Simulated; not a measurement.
## Electron-phonon data for Os (P6_3/mmc)

Data:

```
Os
1.0
    2.72971     0.00000     0.00000
   -1.36486     2.36400     0.00000
    0.00000     0.00000     4.30605
Os
2
Cartesian
  0.00000   1.57600   1.07651
  1.36486   0.78800   3.22954
```

Method: PBEsol, DFPT electron-phonon coupling, linearised Boltzmann equation (plane waves, PAW, scalar-relativistic). Cell: relaxed with this functional, without spin-orbit coupling.

```
Quantity                                                                                                                           Result
--------------------------------------------------------------------------------------------------  -------------------------------------
resistivity at 300 K                                                                                      8.0 (x), 8.0 (y), 5.4 (z) μΩ·cm
resistivity at 77 K                                                                                    0.82 (x), 0.82 (y), 0.59 (z) μΩ·cm
electron mean free path at 300 K (weighted by the current that each state carries)                                                 8.7 nm
resistivity times mean free path for one path shared by all states (from the Fermi surface's area)  6.3 (x), 6.3 (y), 4.4 (z) ×10⁻¹⁶ Ω·m²
electron-phonon coupling λ                                                                                                           0.41
transport coupling λ_tr                                                                                      0.48 (x), 0.48 (y), 0.44 (z)
logarithmic mean phonon energy                                                                                                     20 meV
density of states at the Fermi level                                                                           0.59 states/(eV·spin·cell)
Drude plasma energy                                                                                          8.1 (x), 8.1 (y), 9.4 (z) eV
```

A metal at this level (no band gap). Only scattering by harmonic phonons is included (no impurities, grain boundaries, electron-electron scattering or thermal expansion). Spin-orbit coupling is left out, which matters with elements this heavy. Halving the electron mesh (28x28x16) moves the resistivity by up to 2 % at 300 K, the mean free path by up to 3 %, the coupling by up to 4 %. Smearing 0.20 eV; phonons on a 6x6x3 q mesh, which this run doesn't test and which matters most at low temperature.
